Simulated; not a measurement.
Consider WSe2 (space group P6_3/mmc, No. 194; a = 3.279 Å, c = 12.786 Å; layered, stacked along the Cartesian z axis). Axes: x lies along a and z along c of the hexagonal cell.

Method: DFT with PBE-D3(BJ), PAW potentials and a 420 eV plane-wave cutoff, scalar-relativistic without spin-orbit coupling.

Strains are applied to the cell and any free atomic positions relax.

One change was made to it. Results:

```json
[
 {"quantity": "band gap", "base": "0.87 eV", "after": "0.89 eV"},
 {"quantity": "smallest direct gap", "base": "1.57 eV", "after": "1.60 eV"}
]
```

Question: Which of these changes matches the shifts?
(A) uniaxial strain ε_xx = −0.60 %
(B) uniaxial strain ε_xx = −1.80 %
(C) uniaxial strain ε_xx = −2.40 %

Answer: A, uniaxial strain ε_xx = −0.60 %. For comparison, the smallest direct gap in the other runs: uniaxial strain ε_xx = −1.80 % gives 1.68 eV; uniaxial strain ε_xx = −2.40 % gives 1.72 eV.

Spin-orbit coupling, missing from the scalar runs, can matter with W. Stability against distortions was not tested.
